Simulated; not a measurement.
This input is the reference run, MgSe in the rock salt structure (space group Fm-3m, No. 225), computed with DFT with PBE, PAW potentials and a 420 eV plane-wave cutoff, no spin-orbit coupling:

Input:
```yaml
crystal:
  lattice:
    - [0, 2.7540214161, 2.7540214161]
    - [2.7540214161, 0, 2.7540214161]
    - [2.7540214161, 2.7540214161, 0]
  atoms:
    - { symbol: Mg, position: [0, 0, 0] }
    - { symbol: Se, position: [0.5, 0.5, 0.5] }
basis: { ecutwfc: 420, ecutrho_ratio: 4, xc_grid: 2, fft_grid_basis: typed }
kpoints: { mp_grid: { grid: [10, 10, 10] } }
hamiltonian:
  xc: pbe
  dispersion: none
  pseudopotentials: { kind: paw }
scf: { occupations: { method: fermi_dirac, width: 0.05 }, convergence: { dr2_threshold: 0.0000000002 } }
output: { forces: true, stress: true }
checkpoint: { write: state.ck, write_every: 1000 }
```

Task: Write the input for this change: tensile biaxial strain of 2.50 % in the plane normal to [001], as in epitaxy on a mismatched substrate; the out-of-plane cell vector and the atoms relax.

Result: 
Input:
```yaml
crystal:
  lattice:
    - [3.9921437987, 0, 0]
    - [0, 3.9921437987, 0]
    - [1.9960718993, -1.9960718993, 2.7195961484]
  atoms:
    - { symbol: Mg, position: [0, 0, 0] }
    - { symbol: Se, position: [0.5, 0.5, 0] }
basis: { ecutwfc: 420, ecutrho_ratio: 4, xc_grid: 2, fft_grid_basis: typed }
kpoints: { mp_grid: { grid: [10, 10, 10] } }
hamiltonian:
  xc: pbe
  dispersion: none
  pseudopotentials: { kind: paw }
scf: { occupations: { method: fermi_dirac, width: 0.05 } }
relax: { f_tol: 0.005, max_steps: 50, cell: { stress_tol: 0.01, fix: [a, b, gamma] } }
output: { forces: true, stress: true }
checkpoint: { write: state.ck, write_every: 1000 }
```
This is the input that was run; other choices of cell and start would serve too.

No phonon test of stability was made.
